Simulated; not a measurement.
Start from YN in the rock salt structure (space group Fm-3m, No. 225; a = 4.8957 Å). Axes: x, y, z lie along the cube axes.

Structures relaxed with r2SCAN (PAW; 500 eV plane waves; no spin-orbit coupling).

Base:

Simulated powder pattern, Cu Kα, λ = 1.54184 Å (kinematic, ideal powder, no thermal factors, no anomalous dispersion; the 14 strongest lines at most, above 2 %, up to 2θ = 90°):

| 2θ (°) | I/Imax (%) | hkl |
|---|---|---|
| 31.66 | 100 | (111) |
| 36.71 | 93 | (200) |
| 52.90 | 61 | (220) |
| 62.97 | 45 | (311) |
| 66.12 | 20 | (222) |
| 78.08 | 9.3 | (400) |
| 86.69 | 20 | (331) |
| 89.53 | 28 | (420) |

After one change:

Simulated powder pattern, Cu Kα, λ = 1.54184 Å (kinematic, ideal powder, no thermal factors, no anomalous dispersion; the 14 strongest lines at most, above 2 %, up to 2θ = 90°):

```
2θ (°)  I/Imax (%)
------  ----------
31.74          100
36.62           31
36.91           61
52.97           41
53.18           20
62.88           15
63.27           30
66.30           20
77.84          3.2
78.55          6.2
86.84           13
87.19          6.5
89.41          9.3
89.93          9.2
```

Q: Name the change that was made.
A) biaxial strain −1.00 %, plane normal [001], relaxed out of plane
B) biaxial strain −2.00 %, plane normal [001], relaxed out of plane
C) biaxial strain −2.50 %, plane normal [001], relaxed out of plane
D) biaxial strain −0.50 %, plane normal [001], relaxed out of plane

A: D, biaxial strain −0.50 %, plane normal [001], relaxed out of plane. Its volume per atom is 14.56 Å³ against 14.67 Å³, and its space group is I4/mmm (No. 139).

Whether these cells are dynamically stable was not tested.
